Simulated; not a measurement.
Cost and result by functional for the adsorption energy of O on monolayer 1H MoS2, one in a 3x3 cell, started at the site 'bridge S-S (span 3.2 Å)', in the program (plane waves, PAW). Single points on the PBE structure, on one kind of machine; costs are rough ratios of the slab run's core time (references not counted) to the cheapest single point. r2SCAN's cost holds its higher cutoff (500 against 420 eV). Differences are taken against r2SCAN for comparison alone: no measured value is at hand, so the table doesn't rank accuracy. The points keep PBE's geometry, so each functional's own relaxation is left out.

Model: 28-atom slab, 2x2x1 mesh, Fermi-Dirac 0.01 eV, dipole correction, 1 atoms held, the rest relaxed; held to the part of the start's symmetry that mesh and held atoms allow; spin-polarised, no spin-orbit, no U, no dispersion correction. The starting moment vanished. At the end the O has left the bridge and sits on top of a single S atom, 1.49 Å from it. In PBE it is, or lies within 0.03 eV of, the lowest of the starts that converged. These notes are the PBE run's. r2SCAN: The program's check for a lower electronic state was not made. Adsorption energies are against ½ O2(g). A negative adsorption energy means that the adsorbate is more stable on the surface than in its reference.

```json
[
 {"functional": "RPBE", "relative cost": "1", "adsorption energy (eV)": "-0.30", "less r2SCAN (eV)": "0.20"},
 {"functional": "r2SCAN", "relative cost": "2", "adsorption energy (eV)": "-0.50", "less r2SCAN (eV)": "0.00"},
 {"functional": "PBE (the relaxed run's value)", "relative cost": "–", "adsorption energy (eV)": "-0.48", "less r2SCAN (eV)": "0.02"}
]
```

The values span 0.20 eV, while the single points' costs differ by a factor of roughly 2. Differences are of unrounded values.

The program is an electronic-structure code.
